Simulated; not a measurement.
Structure of amorphous Hf$_{18}$O$_{37}$Na$_{2}$ (periodic cell):

```yaml
crystal:
  lattice:
    - [8.48237, 0.03888, 0.30414]
    - [0.03888, 10.05615, -0.08172]
    - [0.30414, -0.08172, 8.69002]
  atoms:
    - { symbol: Hf, position: [0.13827, 0.77534, 0.35282] }
    - { symbol: Hf, position: [0.83865, 0.15264, 0.52842] }
    - { symbol: Hf, position: [0.28008, 0.15816, 0.63046] }
    - { symbol: Hf, position: [0.38427, 0.46121, 0.31731] }
    - { symbol: Hf, position: [0.50599, 0.41919, 0.67984] }
    - { symbol: Hf, position: [0.92125, 0.63623, 0.07064] }
    - { symbol: Hf, position: [0.86532, 0.80972, 0.75744] }
    - { symbol: Hf, position: [0.96257, 0.12024, 0.87079] }
    - { symbol: Hf, position: [0.51386, 0.19258, 0.02202] }
    - { symbol: Hf, position: [0.22071, 0.91054, 0.02331] }
    - { symbol: Hf, position: [0.14175, 0.16666, 0.27636] }
    - { symbol: Hf, position: [0.81225, 0.33202, 0.16283] }
    - { symbol: Hf, position: [0.45088, 0.83318, 0.64859] }
    - { symbol: Hf, position: [0.84127, 0.94540, 0.17163] }
    - { symbol: Hf, position: [0.75551, 0.64595, 0.44660] }
    - { symbol: Hf, position: [0.86808, 0.43153, 0.76943] }
    - { symbol: Hf, position: [0.49449, 0.97092, 0.33084] }
    - { symbol: Hf, position: [0.52712, 0.65530, 0.94590] }
    - { symbol: O, position: [0.07221, 0.96073, 0.24361] }
    - { symbol: O, position: [0.57086, 0.31116, 0.19742] }
    - { symbol: O, position: [0.73192, 0.75303, 0.00940] }
    - { symbol: O, position: [0.34563, 0.85336, 0.22360] }
    - { symbol: O, position: [0.96379, 0.63347, 0.82879] }
    - { symbol: O, position: [0.95741, 0.14705, 0.10577] }
    - { symbol: O, position: [0.55401, 0.52431, 0.47699] }
    - { symbol: O, position: [0.47219, 0.02389, 0.61199] }
    - { symbol: O, position: [0.24342, 0.33540, 0.20872] }
    - { symbol: O, position: [0.38095, 0.57483, 0.78214] }
    - { symbol: O, position: [0.34431, 0.11836, 0.38960] }
    - { symbol: O, position: [0.96932, 0.91263, 0.95576] }
    - { symbol: O, position: [0.79598, 0.52745, 0.24502] }
    - { symbol: O, position: [0.03561, 0.27896, 0.74846] }
    - { symbol: O, position: [0.83465, 0.01873, 0.71794] }
    - { symbol: O, position: [0.65337, 0.49074, 0.86103] }
    - { symbol: O, position: [0.92050, 0.27324, 0.35040] }
    - { symbol: O, position: [0.44359, 0.56329, 0.12676] }
    - { symbol: O, position: [0.94792, 0.77469, 0.54274] }
    - { symbol: O, position: [0.71505, 0.30055, 0.63921] }
    - { symbol: O, position: [0.57908, 0.80401, 0.43403] }
    - { symbol: O, position: [0.88019, 0.76673, 0.27087] }
    - { symbol: O, position: [0.25741, 0.81550, 0.54425] }
    - { symbol: O, position: [0.87810, 0.52039, 0.56988] }
    - { symbol: O, position: [0.40299, 0.83028, 0.88935] }
    - { symbol: O, position: [0.30934, 0.09122, 0.08747] }
    - { symbol: O, position: [0.41440, 0.26534, 0.82814] }
    - { symbol: O, position: [0.07689, 0.11930, 0.51196] }
    - { symbol: O, position: [0.13289, 0.71761, 0.09556] }
    - { symbol: O, position: [0.61679, 0.01845, 0.11776] }
    - { symbol: O, position: [0.95411, 0.43546, 0.00632] }
    - { symbol: O, position: [0.20721, 0.58726, 0.37259] }
    - { symbol: O, position: [0.74671, 0.23367, 0.94527] }
    - { symbol: O, position: [0.74084, 0.03621, 0.37472] }
    - { symbol: O, position: [0.18719, 0.04466, 0.81607] }
    - { symbol: O, position: [0.65934, 0.73426, 0.70609] }
    - { symbol: O, position: [0.33463, 0.34705, 0.54789] }
    - { symbol: Na, position: [0.23087, 0.44188, 0.97617] }
    - { symbol: Na, position: [0.16110, 0.59171, 0.63212] }
```

Methods: PBE, scalar-relativistic without spin-orbit coupling; r2SCAN, scalar-relativistic without spin-orbit coupling; HSE06, scalar-relativistic without spin-orbit coupling. Neutral PBE cell, which sets geometry, pressure and energy: sampling: a 2×2×2 Γ-centred mesh; Fermi-Dirac width 0.02 eV; no spin polarisation. Exact exchange is cut at the faces of this 8 Å cell, which leaves hybrid gaps a finite-size error.

Preparation: random packing, a CHGNet melt and quench, and a DFT relaxation. O atoms were pushed apart under 1.9 Å during the dynamics, to hinder bonds among them. The hot cell started wider than the set density and was brought back towards it in steps. It is the lowest in DFT energy of 2 quenches. It is a model cell: composition and starting density were chosen by hand, and all elements were melted together. No dispersion term was used. Its density started from a set value of 8.64 and ended at 8.64 g/cm³. The simulated quench (nominally 450 K/ps over its main leg) is rapid and tends to freeze in more defects than a deposited or slowly cooled glass has. One small periodic cell is one sample of the glass; other quenches scatter about these values. The volume was held where the preparation left it and the shape relaxed.

**Question.** Give the pressure and the spacing of the highest filled and lowest empty levels.

**Answer.** 
```json
{
 "Pressure on a 2×2×2 Γ-centred mesh": "0.57 GPa",
 "Largest force and stress component on that mesh (the relaxation ran on the zone centre alone)": "0.12 eV/Å and 0.6 GPa",
 "Level gap on a 2×2×2 Γ-centred mesh (PBE)": "3.74 eV",
 "Level gap at the zone centre (PBE)": "3.83 eV",
 "Level gap at the zone centre (r2SCAN)": "4.28 eV",
 "Level gap at the zone centre (HSE06)": "5.36 eV",
 "Distance between the nearest levels spread over more than a fifth of the atoms or a third of the atoms of their main element (six at least) (PBE, zone centre)": "4.19 eV"
}
```

**Question.** At PBE and the zone centre, how localised are the states just below and above the Fermi level (participation number: the atoms over which a state spreads)?

**Answer.** The highest filled state is spread over 3.4 atoms' worth, largest on O42, with weights by element (charge in smoothed Voronoi cells) O 0.95, Hf 0.05, Na 0.00. The lowest empty state is spread over 20.8 atoms' worth, largest on Hf14, with weights by element (charge in smoothed Voronoi cells) Hf 0.52, O 0.46, Na 0.02.

At PBE the levels at the filled edge of the gap are localised (band-tail or defect states), and the nearest spread-out levels lie 4.2 eV apart at the zone centre.

Bonds are counted up to Hf-Hf 3.34 Å, Hf-O 2.72 Å, Hf-Na 3.50 Å, O-O 1.58 Å, O-Na 2.78 Å, Na-Na 3.65 Å. Two cations that share two anions don't count as bonded, nor two that share one unless they lie closer than Hf-Hf 3.25 Å, Hf-Na 3.40 Å, Na-Na 3.55 Å.

Added carriers, by PBE, scalar-relativistic without spin-orbit coupling on the zone centre alone. Charged cells keep the cell fixed and stand in a uniform background, with no image correction, at a width of 0.01 eV; where the count is odd the moment is locked at 1 μB, unless the neutral cell bore moments. Each starts from the undistorted neutral geometry alone. PBE's self-interaction favours spread-out carriers, so it can miss traps that a hybrid finds.

**Question.** What happens at PBE when the cell takes an extra electron and the atoms relax?

**Answer.** Relaxation lowers the charged cell by 0.41 eV. The largest moves are O27 0.40 Å, O32 0.29 Å, Hf13 0.27 Å, O26 0.27 Å. The level that holds the added charge spreads over 6.0 atoms' worth, most on Hf14 (weight 0.31): a partly localised carrier. Bonds broken: Hf3-O32. Bonds formed: Hf2-O32, Hf9-O27, Hf13-O28, O47-Na56. Made neutral again at that geometry, the cell lies +0.66 eV from the neutral start.

**Question.** What happens at PBE when the cell takes a hole and the atoms relax?

**Answer.** Relaxation lowers the charged cell by 0.39 eV. The largest moves are O37 0.25 Å, Hf16 0.15 Å, Hf15 0.13 Å, O38 0.13 Å. The level that was emptied spreads over 2.8 atoms' worth, most on O42 (weight 0.56): a localised (trapped) carrier, which neighbours of that atom can share. No bond crosses its cut-off with a change of over 0.15 Å (metal-metal contacts aside). Made neutral again at that geometry, the cell lies +0.84 eV from the neutral start.
